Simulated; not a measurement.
Input:

```yaml
crystal:
  lattice:
    - [0.00000, 2.76020, 2.57889]
    - [2.76020, 0.00000, 2.57889]
    - [2.76020, 2.76020, 0.00000]
  atoms:
    - { symbol: Si, position: [0.00000, 0.00000, 0.00000] }
    - { symbol: Si, position: [0.25000, 0.25000, 0.25000] }
```

Computed with PBE with spin-orbit coupling, rigid bands (plane waves, PAW). Condition of this run: uniaxial stress along [001] of 5.4 GPa (compression positive) (the target of the relaxation). How the cell was made: cell and atoms relaxed with PBEsol, then loaded as said.

### Question
Is this a good metal at this level?

### Answer
No. No gap is resolved, and few carriers conduct, as in a semimetal or a zero-gap semiconductor. N(E_F) = 0.040 states/eV a cell at 300 K and the Drude plasma energy along the best axis is 0.56 eV, several times under that of a simple or noble metal.
